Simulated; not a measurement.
Here is the system:

```yaml
crystal:
  lattice:
    - [-0.06817, 3.14410, 3.14410]
    - [3.14410, -0.06817, 3.14410]
    - [3.14410, 3.14410, -0.06817]
  atoms:
    - { symbol: Sn, position: [0.00000, 0.00000, 0.00000] }
    - { symbol: Te, position: [0.50000, 0.50000, 0.50000] }
```

Level of theory: r2SCAN with spin-orbit coupling, rigid bands (plane waves, PAW). Condition of this run: uniaxial stress along [111] of 1 GPa (compression positive) (the target of the relaxation). Geometry: cell and atoms relaxed with r2SCAN, then loaded as said.

Question: Is this a good metal at this level?

Answer: No. No gap is resolved on the 12 × 12 × 12 k-mesh, and few carriers conduct, as in a semimetal or a zero-gap semiconductor. N(E_F) = 0.0182 states/eV a cell at 300 K and the Drude plasma energy along each Cartesian axis is 0.41 eV, far under that of a simple or noble metal.
